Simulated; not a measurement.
**monoclinic HfO2 (0 0 1) on alpha cristobalite (0 0 1), 1 Ca on Hf sites and one O taken out at each interface (film strained to the substrate, started from cuts of the bulks and a machine-learned relaxation; slabs Si8O16 and Hf10Ca2O22, which can lie off the formulas)**

A periodic stack without vacuum, monoclinic HfO2 (0 0 1) on alpha cristobalite (0 0 1), 1 Ca on Hf sites and one O taken out at each interface (film strained to the substrate, started from cuts of the bulks and a machine-learned relaxation; slabs Si8O16 and Hf10Ca2O22, which can lie off the formulas): substrate slab Si8O16, film Hf10Ca2O22, surface cells [[0, 1], [-1, 0]] and [[0, 1], [-1, 0]], film strained by -2.5 and -1.5 %, outermost planes O/O and Hf/Hf as cut, which need not be the usual terminations and can put a slab off its formula.

The start was prepared with a machine-learned potential, and the result is one local minimum, with the in-plane cell held and forces under 0.04 eV/Å; the film can end far from its bulk form.

Level of theory: PBE (plane waves to 420 eV, PAW). No spin–orbit coupling; PBE gaps are too small against experiment. Its k-point mesh 5×5×1, Fermi–Dirac width 0.05 eV.

The interface area is 25.8 Å², the period is 34.82 Å and the heights between the nearest atoms of the two slabs at the two interfaces is 2.22 and 2.27 Å. The Ca–O contacts across the interfaces within 1.22 times the sum of covalent radii is 2, mean 2.36 Å. The geometry and the potential slope are from a run without spin polarisation, which is not the lowest state: a spin-polarised run at this geometry ends 0.11 eV lower, with local moments that nearly cancel (absolute magnetisation 1.7 μB per cell, net 0.01 μB). The slope of the mean potential energy in the substrate is +3.6 MV/cm × e.

```xyz
58
Lattice="5.0829 0.0001 -0.0402 0.0002 5.0828 0.0513 1.0102 0.3350 34.8210" Properties=species:S:1:pos:R:3 pbc="T T T"
Si     0.6539     1.9554     5.6290
Si     3.8952     4.9998     2.2135
Si     3.1764     2.4309     3.8418
Si     1.1048     4.4808     7.4277
O      0.9777     2.9610     6.8606
O      1.6605     2.1870     4.3697
O      3.2818     3.9856     3.3310
O      4.2116     2.1907     5.0690
O     -0.7919     4.6044     0.8197
O      0.7822     5.5067     6.2070
O      2.6275     4.7074     7.9458
O      3.4982     1.4375     2.5817
Si     0.7066     1.8754    12.7239
Si     3.6590     4.9144     9.1865
Si     3.2355     2.3542    10.9387
Si     1.2657     4.4028    14.4839
O      1.0520     2.8716    13.9677
O      1.7187     2.1165    11.4724
O      3.3530     3.8866    10.4054
O      4.2672     2.1244    12.1714
O      0.0899     4.6869     8.6775
O      0.8201     5.4030    13.2695
O      2.3758     4.7510    15.5088
O      3.5397     1.3526     9.6939
Hf     2.8523     2.5773    20.0413
Ca     2.9406     0.2283    17.6771
Hf     5.2456     0.4263    20.1915
Hf     5.7646     3.0769    22.5573
O      1.3942     3.8882    20.6324
O      4.5171     4.6368    22.1106
O      3.9139     4.1876    19.3303
O      4.2607     1.9404    21.3781
O      1.7598     1.5116    21.6769
O      1.5975     1.3206    18.9900
O      4.1650     1.5981    18.7496
Hf     2.8595     3.4371    25.3095
Hf     3.2418     0.8194    23.0335
Hf     5.4040     1.2277    25.6939
Hf     5.8251     3.8457    27.9635
O      1.5227     4.6802    26.1933
O      4.6261     0.3944    27.5509
O      4.0535    -0.0149    24.8309
O      2.0503     4.2697    23.4651
O      4.3324     2.7752    26.6734
O      1.8455     2.2849    27.0219
O      1.7722     1.8901    24.3475
O      4.3620     2.3793    23.9980
Hf     2.7920     4.2371    30.8128
Hf     3.2721     1.5884    28.4396
Hf     5.4814     2.0881    30.9608
Ca     5.6231    -0.6517    33.2664
O      1.4741     0.4781    31.6930
O      4.0145     0.7766    30.3919
O      2.0332     0.0273    28.9054
O      4.2457     3.3456    32.0337
O      1.7362     3.0621    32.2719
O      1.7864     2.7234    29.6426
O      4.3646     3.1540    29.3439
```
